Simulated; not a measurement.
Given:

End structure of monolayer 1H WSe2:

```
CELL_PARAMETERS angstrom
      3.32022     0.00000     0.00000
     -1.66011     2.87540     0.00000
      0.00000     0.00000    22.50000
ATOMIC_POSITIONS crystal
  W  0.33333 0.66667 0.50000
  Se 0.66667 0.33333 0.57459
  Se 0.66667 0.33333 0.42541
```

Slab: 3 atoms; k 12x12x1, smearing 0.025 eV, dipole-corrected; all atoms relaxed; symmetry of the start imposed; no spin, no spin-orbit, no U.

Q: Predict the highest filled level below the top vacuum level from PBE run with an electronic-structure code.

A: 5.09 eV

Q: Give the gap of the slab on its k-mesh at the level PBE.

A: 1.55 eV
